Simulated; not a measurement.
Terminations of the (112) surface of germanium, measured from the surface '1 pair of surface atoms bonded, H on every dangling bond'. Atoms come from or go to: Cl: ½ Cl2(g), F: ½ F2(g), H: ½ H2(g). ΔE is the energy of forming the row's surface from that one (negative: more stable at these reservoirs); the vacuum level's shift is aligned on the shared bottom. No zero-point or thermal terms. These are constructed structures in small cells; real faces may alloy, dewet or reconstruct in larger ones, and not all known structures of the face are among them. Slabs of about 14 Å with all that they carry, Fermi-Dirac smearing of 0.025 eV. Bottom of the slabs: built like the top, H on every dangling bond, free. Relaxed from the named starts with such symmetry as they have, on meshes of like density; energies extrapolated to zero smearing; no spin-orbit coupling, no U. Spin-polarised runs, if any, are marked in brackets, and their order is one that fits the cell; the others ran without spin. Where a second, spin-polarised start was run, the lower counts. A dash marks a value that is undefined for that row (no clear gap, or no work function of a gapped slab) or was not read reliably on its mesh.

Level of theory: PBE (plane waves to 420 eV, PAW).

```
surface                                                                                                                                                   atoms added per 1x1  ΔE per 1x1 (eV)  slab gap (eV)  shift of the vacuum level (eV)
--------------------------------------------------------------------------------------------------------------------------------------------------------  -------------------  ---------------  -------------  ------------------------------
1 pair of surface atoms bonded, H on every dangling bond (like top atoms buckled by 0.4 Å)                                                                               none             0.00           0.77                            0.00
1 pair of surface atoms bonded, H on all but both atoms of one pair (paired Ge at depth 0.0 Å) [spin start, no net moment]                                               -1 H             0.55              –                            0.02
1 pair of surface atoms bonded, H on 5 of 6 dangling bonds, none on a paired Ge at depth 0.0 Å (like top atoms buckled by 0.4 Å) [spin, 1.0 μB a cell]                 -0.5 H             0.36              –                            0.05
1 pair of surface atoms bonded, Cl on a one-bond Ge at depth 0.0 Å, H on the other 5 dangling bonds                                                           +0.5 Cl, -0.5 H            -0.76           0.77                            0.55
1 pair of surface atoms bonded, H on 5 of 6 dangling bonds, none on a one-bond Ge at depth 1.2 Å (like top atoms buckled by 0.4 Å) [spin, 1.0 μB a cell]               -0.5 H             0.36              –                            0.04
1 pair of surface atoms bonded, Cl on a one-bond Ge at depth 1.2 Å, H on the other 5 dangling bonds (like top atoms buckled by 0.4 Å)                         +0.5 Cl, -0.5 H            -0.77           0.76                            0.33
1 pair of surface atoms bonded, Cl on a paired Ge at depth 0.0 Å, H on the other 5 dangling bonds                                                             +0.5 Cl, -0.5 H            -0.75           0.77                            0.43
1 pair of surface atoms bonded, Cl on both atoms of one pair (paired Ge at depth 0.0 Å), H elsewhere                                                              +1 Cl, -1 H              ___           0.77                            0.74
1 pair of surface atoms bonded, no caps                                                                                                                                  -3 H              ___              –                            0.05
unpaired: 0 pairs of surface atoms bonded, F on every dangling bond (2 F–Ge bonds formed)                                                                          +4 F, -3 H           -12.03              –                            2.59
unpaired: 0 pairs of surface atoms bonded, H on every dangling bond                                                                                                      +1 H             0.13           0.77                           -0.01
1 pair of surface atoms bonded, H on 5 of 6 dangling bonds, none on a one-bond Ge at depth 0.0 Å (like top atoms buckled by 0.4 Å) [spin, 1.0 μB a cell]               -0.5 H             0.35              –                            0.04
```

Some entries are withheld; supply them.


- 1 pair of surface atoms bonded, Cl on both atoms of one pair (paired Ge at depth 0.0 Å), H elsewhere, ΔE per 1x1 (eV): -1.47
- 1 pair of surface atoms bonded, no caps, ΔE per 1x1 (eV): 1.36
